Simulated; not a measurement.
Starting structure for a constructed model of the (100) surface of bcc Fe, ferromagnetic, a pseudomorphic layer of Zn in the host's stacking (bottom of the slab: a bare face, its two planes held).

```xyz
7
Lattice="2.8307 0.0000 0.0000 0.0000 2.8307 0.0000 0.0000 0.0000 25.0000" Properties=species:S:1:pos:R:3 pbc="T T T"
Fe     1.4154     1.4154     8.0857
Fe     0.0000     0.0000     9.5010
Fe     1.4154     1.4154    10.9164
Fe     0.0000     0.0000    12.3317
Fe     1.4154     1.4154    13.7471
Fe     0.0000     0.0000    15.1624
Zn     1.4154     1.4154    16.9143
```

The numbers are results of PBE (plane waves to 420 eV, PAW), not measurements.

Set-up: 7 atoms, 8.8 Å thick at the start (thin: gaps and levels are the slab's own); mesh 13x13x1; 0.1 eV smearing; dipole correction on; 2 atoms held, the rest relaxed; start symmetry kept, larger cells not searched; spin-polarised, no spin-orbit, no U. Held atoms (counted from 1): 1, 2.

Question: Which atoms move most when this structure relaxes, how far, and what energy is gained?

Answer: the energy falls by 0.10 eV. The run ends with a moment of 13.9 μB a cell. It is one candidate, not shown to be the stable structure of the face. Moves over a fifth of the largest (Å, atoms counted from 1):

```tsv
atom	Δx	Δy	Δz
Zn7	0.00	0.00	-0.23
Fe5	0.00	0.00	0.05
```

Path of the relaxation:

| step | E − E_final (eV) | largest force component (eV/Å) |
|---|---|---|
| 1 | 0.100 | 0.683 |
| 2 | 0.027 | 0.406 |
| 3 | 0.003 | 0.206 |
| 4 | 0.000 | 0.025 |
| 5 | 0.000 | 0.018 |
